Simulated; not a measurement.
The parent structure is NiAgO2 (space group P6_3/mmc, No. 194; a = 2.9022 Å, c = 12.1743 Å; ferromagnetic; a cell from a computed database, its experimental status unchecked).

Calculations: Kohn–Sham DFT with the PBEsol functional, run with PAW and 420 eV plane waves, no spin-orbit coupling.

Before the change:

| Property | Result |
|---|---|
| Lattice parameter a | 290.2 pm |

Perturbation: every O is replaced by Te, then cell and atoms are relaxed.

Tabulated Pauling electronegativity and covalent radius: O 3.44, 0.66 Å; Te 2.10, 1.38 Å.

**Question.** Estimate the effect on the lattice parameter a.

**Answer.** The lattice parameter a grows by 81.9 pm (290.2 pm → 372.1 pm).

Stability against distortions was not tested. As relaxed here, NiAgTe2 is a hypothetical phase, not in the database extracts checked. Starting moments died away, wholly or in part, for O → Te; another magnetic solution may exist. No Hubbard U is applied and the magnetic state is the run's own (NiAgO2 ferromagnetic); other magnetic orders, which need larger cells, were not tried and can change the gap. Spin-polarised in the final run: base; the other runs are not.
